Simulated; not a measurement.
```
CELL_PARAMETERS angstrom
     -4.46638     0.00015    -7.35141
      4.46638    -0.00015    -7.35141
      4.46665    -7.79642     0.00000
ATOMIC_POSITIONS crystal
  Mg 0.91351 0.58319 0.33031
  Mg 0.41351 0.08319 0.33031
  Zn 0.91748 0.58037 0.83712
  Zn 0.41748 0.08037 0.83712
  Zn 0.83037 0.16748 0.16288
  Zn 0.33037 0.66748 0.16288
  Mg 0.83319 0.16351 0.66969
  Mg 0.33319 0.66351 0.66969
  Te 0.71891 0.39405 0.32484
  Te 0.21891 0.89405 0.32484
  Te 0.73816 0.39433 0.84383
  Te 0.23816 0.89433 0.84383
  Te 0.14433 0.48816 0.15617
  Te 0.64433 0.98816 0.15617
  Te 0.14405 0.46891 0.67516
  Te 0.64405 0.96891 0.67516
```

Levels used, each named beside its values: PBE (plane waves to 420 eV, PAW); PBE with spin-orbit coupling (plane waves to 420 eV, PAW); HSE06 (plane waves to 420 eV, PAW). Geometries and values that name no level are of the first. Values not marked SOC have no spin–orbit coupling. Its k-point mesh 5×5×4, Fermi–Dirac width 0.01 eV. HSE06 ran on meshes of its own (3×3×3); its edges and gaps are taken over the mesh and over extra points off it, mostly where PBE has its edges.

Question: Give the composition and order of this alloy cell, and its volume, bond lengths and gap.

Answer: A 16-atom cell of (Mg,Zn)Te started in the wurtzite structure, site fractions Mg 0.500, Zn 0.500, short-range order -0.33 among the nearest mixed sites (0 is random, a negative value favours unlike neighbours), space group Pmc2_1 at the end, an ordered arrangement that its symmetry holds.
```
Quantity                                                                                          Value
---------------------------------------------------------  --------------------------------------------
volume per atom                                                                                32.00 Å³
Mg–Te bonds (within 1.22 times the sum of covalent radii)  2.809 Å on average, from 2.798 to 2.821 (16)
Te–Zn bonds (within 1.22 times the sum of covalent radii)  2.692 Å on average, from 2.677 to 2.701 (16)
PBE gap over the mesh and listed points off it                                                  1.55 eV
HSE06 gap (3×3×3 mesh)                                                                          2.44 eV
PBE+SOC gap over the mesh and listed points off it                                              1.29 eV
```
